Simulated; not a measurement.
**A computed series for BeSe: response to strain**

Consider BeSe in the zinc blende structure (space group F-43m, No. 216).

```yaml
crystal:
  lattice:
    - [0.00000, 2.56439, 2.56439]
    - [2.56439, 0.00000, 2.56439]
    - [2.56439, 2.56439, 0.00000]
  atoms:
    - { symbol: Se, position: [0.75000, 0.75000, 0.75000] }
    - { symbol: Be, position: [0.00000, 0.00000, 0.00000] }
```

Strains are applied to the cell and any free atomic positions relax.

Calculations: PBEsol (PAW, no spin-orbit coupling), earlier PAW set.

```json
[
 {"isotropic strain (%)": "-1.99", "band gap (eV)": "2.33"},
 {"isotropic strain (%)": "-0.91", "band gap (eV)": "?"},
 {"isotropic strain (%)": "0", "band gap (eV)": "2.47"},
 {"isotropic strain (%)": "0.61", "band gap (eV)": "2.51"},
 {"isotropic strain (%)": "5.35", "band gap (eV)": "2.76"}
]
```

Question: Fit E_g = E₀ + Dε (ε in %) to the rows shown and predict the withheld row.

Answer: Least squares on the printed values gives E₀ = 2.46 eV, D = 57.4 meV per % of strain (largest residual 0.02 eV); this predicts 2.41 eV, and the run gives 2.40 eV, in agreement.

No phonon test of stability was made.
